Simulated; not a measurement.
The reference is BN in the zinc blende structure (space group F-43m, No. 216; a = 3.5805 Å).

Calculations: LDA (PAW, no spin-orbit coupling).

Strains are applied to the cell and any free atomic positions relax.

One change was made to it. Results:

The energy grows by 14 meV/atom; the electron mass becomes 0.91 mₑ along k, 0.30 mₑ across (at X) (base: 0.90 mₑ along k, 0.30 mₑ across (at X)); the pressure drops by 16.55 GPa, from -0.01 GPa to -16.56 GPa; the mean gap deformation potential ΔEg/Δln V is -1.1 eV.

Problem. Which change produced these results?
A. isotropic strain +1.50 %
B. isotropic strain −2.50 %
C. isotropic strain −1.50 %
D. isotropic strain +2.50 %

Solution. A, isotropic strain +1.50 %. For comparison, the electron mass in two of the other runs: isotropic strain −1.50 % gives 0.88 mₑ along k, 0.29 mₑ across (at X); isotropic strain +2.50 % gives 0.93 mₑ along k, 0.30 mₑ across (at X).

Effective masses come from finite differences of ±0.01 Å⁻¹. Along k means along the line from Γ to the band edge. No phonon test of stability was made.
